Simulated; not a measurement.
## ZrSe2: uniaxial strain ε_zz = −3.00 %

Base system: ZrSe2 in the CdI2 type structure (space group P-3m1, No. 164; a = 3.6598 Å, c = 5.8412 Å; layered, stacked along the Cartesian z axis; relaxed with 0.1 eV smearing). Axes: x lies along a and z along c of the hexagonal cell.

It is then changed as follows: the cell is compressed by 3.00 % along z with no lateral relaxation; the atoms relax in the strained cell.

Calculations: PBEsol-D3(BJ) (PAW; 420 eV plane waves; scalar-relativistic without spin-orbit coupling). Γ-centred 18×18×10 mesh, Fermi–Dirac width 0.1 eV.

| quantity | base | changed | shift |
|---|---|---|---|
| volume per atom | 22.59 Å³ | 21.91 Å³ | -0.68 Å³ |
| space group | P-3m1 (No. 164) | P-3m1 (No. 164) | – |
| shortest interatomic distance | 2.655 Å | 2.646 Å | -0.009 Å |
| energy relative to the base (free energy F) | 0 meV/atom | +6.1 meV/atom | +6.1 meV/atom |
| pressure (mean of the normal stresses, compression positive) | 0.0 GPa | 1.5 GPa | +1.5 GPa |
| band gap | zero | zero | – |
| largest internal atomic displacement | – | 0.033 Å | – |
| stress (xx, yy, zz, yz, xz, xy; compression positive) | – | (0.7, 0.7, 3.1, 0.0, 0.0, 0.0) GPa | – |

Final structure:

```
ZrSe2
1.0
    3.65982     0.00000     0.00000
   -1.82991     3.16950     0.00000
    0.00000     0.00000     5.66600
Zr Se
1 2
Direct
  0.00000   0.00000   0.00000
  0.33333   0.66667   0.28109
  0.66667   0.33333   0.71891
```

Stability against distortions was not tested. The final runs are not spin-polarised. Real ZrSe2 is a semiconductor: the zero gap is a miss of this level of theory, at which the bands overlap in the relaxed cell.
